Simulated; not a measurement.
## GaN: response to strain

Take GaN in the zinc blende structure (space group F-43m, No. 216; a = 4.5485 Å) as the base. Axes: x, y, z lie along the cube axes.

Strains are applied to the cell and any free atomic positions relax; under biaxial strain the out-of-plane vector relaxes too.

All numbers come from Kohn–Sham DFT with the PBE functional, run with PAW and 420 eV plane waves, without spin-orbit coupling.

```csv
"biaxial strain, plane normal [001], relaxed out of plane (%)",out-of-plane strain (%)
-3,3.00
-2.5,2.51
-2,2.02
-1.5,1.53
-1,?
-0.5,0.52
0,0.00
```

Task: Fit ε⊥ = −νε + γε² (strains in %) to the rows shown and predict the withheld row.

Result: Least squares on the printed values gives ν = 1.04 (the biaxial Poisson response) and γ = -0.013 (largest residual 0.00 %); this predicts 1.02 %, and the run gives 1.02 %, in agreement.

No phonon test of stability was made. This is not the structure that GaN has at room temperature and ambient pressure.
